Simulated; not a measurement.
Candidates (primitive cells; geometry: relaxed with this functional, without spin-orbit coupling):
A. MgB2 (P6/mmm), a = b = 3.0661 Å, c = 3.4892 Å, α = β = 90.00°, γ = 120.00°
B. ScB$_{2}$ (P6/mmm), a = 3.127 Å, b = 3.127 Å, c = 3.482 Å, α = 90.00°, β = 90.00°, γ = 120.00°
C. NbO (Pm-3m), a = b = c = 4.191 Å, α = β = γ = 90.00°
D. Nb (Im-3m), a = b = c = 2.8342 Å, α = β = γ = 109.47°
E. TaTc (Pm-3m), a = b = c = 3.152 Å, α = β = γ = 90.00°

### Question
Order them by mean free path at 300 K (highest first) at the level PBEsol, DFPT electron-phonon coupling, linearised Boltzmann equation.

### Answer
E (45 nm), A (19.6 nm), B (14.0 nm), C (9.2 nm), D (2.7 nm)

Metals; harmonic phonons alone scatter; means over directions. The mean free path is weighted by the current that each state carries. Halving the electron mesh moves these values by up to 5 %; q meshes are mostly untested. Some of the runs warned that the eigensolver left states short of its tolerance. Spin-orbit coupling is left out.

Formula and space group known from diffraction (Crystallography Open Database), not checked to be the room-temperature form: NbO (Pm-3m), ScB2 (P6/mmm), TaTc (Pm-3m). The missing spin-orbit coupling matters most for TaTc (Pm-3m).
